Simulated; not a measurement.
The parent structure is BaTiO3 in the cubic perovskite structure (space group Pm-3m, No. 221).

```yaml
crystal:
  lattice:
    - [3.99442, 0.00000, 0.00000]
    - [0.00000, 3.99442, 0.00000]
    - [0.00000, 0.00000, 3.99442]
  atoms:
    - { symbol: Ba, position: [0.00000, 0.00000, 0.00000] }
    - { symbol: Ti, position: [0.50000, 0.50000, 0.50000] }
    - { symbol: O, position: [0.00000, 0.50000, 0.50000] }
    - { symbol: O, position: [0.50000, 0.50000, 0.00000] }
    - { symbol: O, position: [0.50000, 0.00000, 0.50000] }
```

The other end (x = 1) is BaZrO3 in the cubic perovskite structure (space group Pm-3m, No. 221): 14.87 Å³/atom, gap 3.74 eV.

Level of theory: DFT with r2SCAN, PAW potentials and a 500 eV plane-wave cutoff, no spin-orbit coupling, earlier PAW set.

Base values:

```
Quantity           Result
---------------  --------
Volume per atom  12.75 Å³
Band gap          2.18 eV
```

The change: Zr replaces 50.0 % of the Ti, ordered in a cell of 10 atoms (starting symmetry P4/mmm) and fully relaxed.

Tabulated Pauling electronegativity and covalent radius: Ti 1.54, 1.60 Å; Zr 1.33, 1.75 Å.

Starting cell:

```yaml
crystal:
  lattice:
    - [-4.10227, 0.00000, 0.00000]
    - [0.00000, -4.10227, -4.10227]
    - [0.00000, -4.10227, 4.10227]
  atoms:
    - { symbol: Ba, position: [0.00000, 0.00000, 0.00000] }
    - { symbol: Ba, position: [0.00000, 0.50000, 0.50000] }
    - { symbol: Zr, position: [0.50000, 0.50000, 0.00000] }
    - { symbol: Ti, position: [0.50000, 0.00000, 0.50000] }
    - { symbol: O, position: [0.00000, 0.50000, 0.00000] }
    - { symbol: O, position: [0.00000, 0.00000, 0.50000] }
    - { symbol: O, position: [0.50000, 0.75000, 0.75000] }
    - { symbol: O, position: [0.50000, 0.25000, 0.25000] }
    - { symbol: O, position: [0.50000, 0.75000, 0.25000] }
    - { symbol: O, position: [0.50000, 0.25000, 0.75000] }
```

Question: What does the calculation give for the volume per atom after the change?

Answer: The volume per atom grows by 1.036 Å³, from 12.75 Å³ to 13.78 Å³.

Question: What does the calculation give for the band gap after the change?

Answer: The band gap grows by 0.52 eV to 2.70 eV.

These are small ordered cells, not random alloys; other orderings at the same x differ. Whether these cells are dynamically stable was not tested. The final runs are not spin-polarised. Many cubic perovskites are stable only at high temperature; tilts and polar distortions were not tested. This is not the structure that BaTiO3 has at room temperature and ambient pressure.
